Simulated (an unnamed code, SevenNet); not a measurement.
For PbI2 (P6₃mc, No. 186), the machine-learned potential SevenNet-l3i5 (trained on PBE and PBE+U data) gives:

```
Quantity               Result
-------------------  --------
lattice parameter a   4.679 Å
lattice parameter c  16.080 Å
```

Problem. What does PBEsol in the unnamed code (plane waves, PAW) give for the same quantities?

Solution. 
- lattice constant a: 4.540 Å (drops by 3.0 %)
- lattice parameter c: 14.197 Å (shrinks by 12 %)

Changes are worked out from the printed values.

Unless a cell is named, each level is at its own relaxed cell (SevenNet-l3i5 50.81, PBEsol 42.24 Å³/atom).

Levels without +SOC leave out spin–orbit coupling, which shifts energies and cells of such heavy elements.

Caveats: neither PBEsol nor the PBE data behind SevenNet-l3i5 has a dispersion term, which matters for the spacing of the layers along c. Both cells hold the same PbI2 layers in the same stacking; SevenNet-l3i5 mainly sets them further apart. The unnamed code's density-functional and Hartree–Fock values are scalar-relativistic unless marked +SOC, with PAW data made under PBE.

The unnamed code is a program for electronic structure.
